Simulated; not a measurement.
A self-consistent single point of NiPt (R3m, 2 atoms in the cell) with the unnamed code.

Computed with LDA (PW92), default PAW files made with PBE (plane waves; the unnamed code).

```
NiPt
1.0
    1.34683     0.77759     4.20850
   -1.34683     0.77759     4.20850
    0.00000    -1.55519     4.20850
Ni Pt
1 1
Direct
  0.00396   0.00396   0.00396
  0.50000   0.50000   0.50000
```
Moments meant for the start (each program seeds them in its own way; μB, in the order of the atoms Ni Pt): 2.0 0.0.

Reference input (self-consistent single point, DFT, LDA (PW92), plane waves, default PAW files made with PBE): basis.ecutwfc = 30.9 Ry; kpoints.mp_grid.grid = 14 14 14; hamiltonian.xc = lda; hamiltonian.pseudopotentials = {kind: paw} (the program's default PAW files); magnetization.spin_polarized = true; scf.occupations.method = fermi_dirac; scf.occupations.width = 0.0073 Ry. This run's input differs from it in these lines:

Unnamed-code input:
```diff
@@ -12,3 +12,3 @@
 kpoints:
-  mp_grid: { grid: [14, 14, 14] }
+  mp_grid: { grid: [11, 11, 11] }
 hamiltonian:
@@ -19,3 +19,3 @@
 scf:
-  occupations: { method: fermi_dirac, width: 0.0073 Ry }
+  occupations: { method: fermi_dirac, width: 0.0037 Ry }
 output:
```

The program printed (abridged):

```
SCF iter   1: F=—  HF=-18017.950544 eV  |F-HF|=—  |Δ(HF+E_count)|=         —  Δρ=1.58e-1 (↑1.20e-1 ↓1.58e-1)  dr2=7.13e0  dr2_m=3.77e0  M=0.649 μB ∫|m|=0.680 μB  β_m=0.30  ethr=3.10e-3  ⟨swp⟩=5.5  Hψ=25848  notcnv=0
Mixer restart at iter 1: flushing history
all-band conjugate gradients solve this SCF's bands
preconditioner: auto → Kerker (q_TF=auto, 2.872 Å⁻¹)
spin=Collinear: Kerker preconditioning applied to the charge; magnetization (m = ρ↑ − ρ↓) channel mixes plain (no charge-response kernel on spin).
   [... lines left out ...]
SCF iter  11: F=—  HF=-18018.394697 eV  |F-HF|=—  |Δ(HF+E_count)|=   3.14e-8  Δρ=6.98e-6 (↑2.45e-6 ↓6.98e-6)  dr2=1.22e-8  dr2_m=4.26e-9  M=0.992 μB ∫|m|=1.063 μB  β_m=0.91  ethr=6.40e-10  ⟨swp⟩=2.0  Hψ=8883  notcnv=0  defer=63
SCF iter  12: F=-18018.394697 eV  HF=-18018.394697 eV  |F-HF|=7.33e-9  |Δ(HF+E_count)|=  5.28e-10  Δρ=5.10e-6 (↑1.19e-6 ↓5.10e-6)  dr2=8.51e-9  dr2_m=1.02e-9  M=0.992 μB ∫|m|=1.063 μB  ethr=3.38e-11  ⟨swp⟩=3.0  Hψ=20897  notcnv=0
SCF 1 converged in 12 iterations: F = -18018.394697 eV  dr2 = 8.51e-9
Magnetization: 0.9915 μB (18.4958 up, 17.5042 down)
Absolute magnetization: 1.0636 μB (∫|ρ↑−ρ↓|, with the PAW one-centre terms)
Spin contamination: 0.0108 ħ² per cell (⟨S²⟩ above its minimum at these occupations)
Per-site moments (μB) at R_I (Å): [(0.7803792543523737, 1.0628230065442266), (0.23894140591536842, 1.0628230065442266)]
Free energy (F): -18018.394697 eV
Internal energy: -18018.368016 eV  (E = F + TS)
E sigma→0 (E₀):  -18018.381357 eV
Entropy (-TS):   -0.026681 eV (-13.340 meV/atom)
Fermi energy:    20.392413 eV
--- Forces (eV/Å), atoms counted from 1 ---
  atom   1  Ni     0.00000000     0.00000004    -0.48671248
  atom   2  Pt     0.00000000    -0.00000004     0.48671923
--- Stress (GPa, compression-positive) ---
       -9.615229       0.000000       0.000000
        0.000000      -9.615229       0.000000
       -0.000000       0.000000      -9.990578
  P = ⅓ Tr σ = -9.7403 GPa (-97.403 kbar)
  The stress holds the Pulay correction. Without it, at fixed plane waves, as pw.x and ABINIT print it: P = -9.8059 GPa
```

The run converged in 12 iterations. Against the reference run the free energy goes up by 18.0 meV/atom, the pressure stays near -9.74 GPa while the zz stress (positive for compression) goes from -9.59 to -9.99 GPa, the largest force hardly changes (0.489 to 0.487 eV/Å) and the size of the net moment goes from 0.44 to 0.50 μB/atom.

The starting cell comes from a database of computed structures (which also holds hypothetical and non-ambient phases and stackings), without a prior relaxation at this level. Its lattice was rescaled by up to half a per cent. One atom was moved a little off its site on purpose. With one magnetic atom in the cell only a parallel order is possible. With a pressure of about -10 GPa the cell is away from its equilibrium volume at this level. The unnamed code's pressure includes its estimate of the finite-basis (Pulay) stress.
